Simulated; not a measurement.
Starting geometry of a relaxation of a model of amorphous Hf12O33La6, as a machine-learned potential (CHGNet) left it. It is a model cell: composition and starting density were chosen by hand, and all elements were melted together.

```xyz
51
Lattice="8.9479 0.0000 0.0000 0.0000 8.9479 0.0000 0.0000 0.0000 8.9479" Properties=species:S:1:pos:R:3 pbc="T T T"
Hf     4.3212     6.5171     5.6982
Hf     3.2092     3.8640     2.2910
Hf     4.1181     8.4739     8.0235
Hf     1.6453     8.6446     5.1451
Hf     4.6521     1.2105     5.0762
Hf     6.1926     1.4162     1.4659
Hf     8.1585     1.8247     6.9479
Hf     2.0728     3.3834     5.3916
Hf     7.5986     7.6550     8.8917
Hf     1.0686     0.1270     1.3919
Hf     2.6468     2.3037     8.6311
Hf     1.0292     5.9780     3.7077
O      7.0743     2.4728     8.6873
O      0.3003     3.5272     6.3665
O      3.4634     8.0917     4.3394
O      5.6822     6.5603     4.1272
O      2.9759     3.7314     7.1824
O      4.3781     2.4527     0.9859
O      7.4360     5.6452     8.7794
O      8.2409     5.4861     2.9278
O      4.9334     4.9028     1.8764
O      2.9843     8.7451     0.7144
O      2.4495     7.9452     6.8447
O      1.0131     8.0983     3.1671
O      1.7533     2.0134     1.7083
O      6.4128     2.0453     5.6901
O      7.6698     8.7004     7.2605
O      2.0728     4.1923     0.4952
O      5.5437     0.5924     3.2897
O      1.3929     3.9007     3.5321
O      2.5873     1.4781     5.2145
O      7.2023     2.7236     2.5054
O      7.9375     0.1911     1.4057
O      0.6243     7.4070     0.2201
O      4.0669     1.4045     7.3883
O      4.1210     6.3860     7.8689
O      0.0112     0.8952     5.2808
O      5.6708     8.4402     0.4570
O      5.2254     8.3601     6.1700
O      0.8540     1.4607     8.2535
O      2.5627     5.4992     5.2850
O      4.0867     3.1320     4.0732
O      0.3135     6.9227     5.4251
O      2.5892     5.8831     2.4581
O      5.5981     5.0210     6.1481
La     6.3501     4.2414     4.0899
La     5.4318     4.3628     8.3599
La     1.5655     5.8480     7.6285
La     7.3031     8.1902     4.8474
La     8.7449     3.8224     1.2611
La     4.4007     7.2728     2.3022
```

These are PBE, scalar-relativistic without spin-orbit coupling (plane waves to 420 eV, PAW) values and carry that method's errors. Sampling: the zone centre alone; Fermi-Dirac width 0.02 eV; no spin polarisation. The cell may change its volume, not its shape.

Bonds are counted up to Hf-Hf 3.34 Å, Hf-O 2.74 Å, Hf-La 3.65 Å, O-O 1.58 Å, O-La 3.28 Å, La-La 3.96 Å. Two cations that share two anions don't count as bonded, nor two that share one unless they lie closer than Hf-Hf 3.25 Å, Hf-La 3.55 Å, La-La 3.85 Å.

Q: What does the relaxation do?

A: The energy falls by 10 meV/atom in 15 steps, and the largest force component goes from 0.26 to 0.021 eV/Å. The calculation finished and met its thresholds. The volume changes by +2.9 %, to 737.5 Å³ (the energy change holds a step of up to some meV/atom where a fresh plane-wave basis is taken at the new cell). Stress components of up to 2.3 GPa stay. Mean coordination at one set of cut-offs (metal atoms count anions alone where O, N, F or Cl are present): Hf 6.25 to 6.00, O 3.64 to 3.52, La 7.50 to 7.33.

Q: How do the atoms move (Å, apart from the cell's own change and a common shift)?

A: 
| atom | dx | dy | dz |
|---|---|---|---|
| O15 | -0.35 | -0.53 | -0.05 |
| O14 | -0.37 | 0.05 | -0.24 |
| La46 | 0.34 | 0.02 | 0.26 |
| O42 | 0.36 | 0.02 | -0.12 |
| O25 | -0.34 | -0.10 | -0.10 |
| Hf8 | -0.30 | -0.13 | 0.05 |
| O17 | -0.29 | -0.15 | -0.02 |
| O20 | 0.23 | -0.07 | 0.20 |
| O40 | 0.01 | 0.11 | -0.27 |
| Hf12 | 0.27 | 0.05 | 0.10 |
| O22 | -0.08 | 0.21 | -0.17 |
| O30 | 0.27 | 0.00 | -0.02 |
| Hf2 | 0.24 | 0.11 | 0.00 |
| La50 | 0.15 | -0.04 | 0.21 |
| Hf5 | 0.09 | 0.23 | -0.05 |
| O41 | -0.06 | -0.19 | 0.14 |
| O21 | 0.07 | 0.18 | -0.10 |
| O39 | -0.13 | 0.01 | -0.15 |
| O28 | 0.14 | -0.11 | 0.08 |
| O44 | 0.00 | 0.06 | -0.17 |
| O31 | 0.09 | 0.00 | -0.13 |
| Hf10 | -0.07 | -0.13 | 0.05 |
| O27 | -0.13 | 0.02 | -0.05 |
| La48 | 0.13 | 0.02 | 0.06 |
| O45 | -0.08 | -0.08 | 0.03 |
| Hf11 | -0.03 | -0.09 | 0.07 |
| O24 | -0.10 | 0.04 | 0.05 |
| O43 | 0.05 | 0.08 | 0.04 |
| Hf3 | 0.04 | 0.06 | -0.08 |
| O35 | 0.07 | 0.07 | 0.03 |
| O19 | -0.08 | 0.06 | -0.01 |
| O18 | 0.02 | 0.04 | 0.09 |
| O34 | -0.07 | 0.00 | -0.07 |
| O29 | -0.03 | -0.07 | 0.04 |
| Hf7 | -0.07 | -0.01 | 0.05 |
| Hf4 | -0.02 | 0.03 | 0.07 |
| Hf9 | -0.06 | 0.01 | -0.05 |
| O13 | 0.01 | -0.01 | 0.08 |
| La47 | 0.06 | 0.04 | 0.02 |
| O32 | 0.01 | 0.02 | 0.07 |
| O26 | 0.03 | 0.06 | 0.03 |
| Hf6 | 0.02 | 0.06 | 0.03 |
| O33 | -0.05 | -0.03 | -0.03 |
| O16 | 0.03 | -0.03 | 0.03 |
| Hf1 | -0.02 | -0.04 | -0.02 |
| O23 | 0.02 | 0.04 | 0.03 |
| O38 | -0.04 | 0.00 | 0.01 |
| O37 | 0.00 | 0.04 | 0.01 |
| La49 | 0.02 | 0.01 | -0.03 |
| La51 | 0.03 | 0.02 | 0.02 |
| O36 | -0.01 | 0.01 | -0.04 |
